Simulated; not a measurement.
**Nb: response to strain**

Start from Nb in the bcc (W type) structure (space group Im-3m, No. 229; a = 3.3045 Å; relaxed with 0.1 eV smearing). Axes: x, y, z lie along the cube axes.

Strains are applied to the cell and any free atomic positions relax; under biaxial strain the out-of-plane vector relaxes too.

Method: r2SCAN (PAW; 500 eV plane waves; no spin-orbit coupling).

Candidates:
(a) biaxial strain +2.09 %, plane normal [001], relaxed out of plane
(b) tensor shear ε_yz = −3.32 %
(c) biaxial strain −2.56 %, plane normal [111], relaxed out of plane

Notes on the quantities. energy relative to the base: free energy F.

Order them by energy relative to the base, lowest first.

(b) tensor shear ε_yz = −3.32 % (+2.6 meV/atom), (c) biaxial strain −2.56 %, plane normal [111], relaxed out of plane (+6.1 meV/atom), (a) biaxial strain +2.09 %, plane normal [001], relaxed out of plane (+10 meV/atom)

Whether these cells are dynamically stable was not tested. All final runs are without spin polarisation.
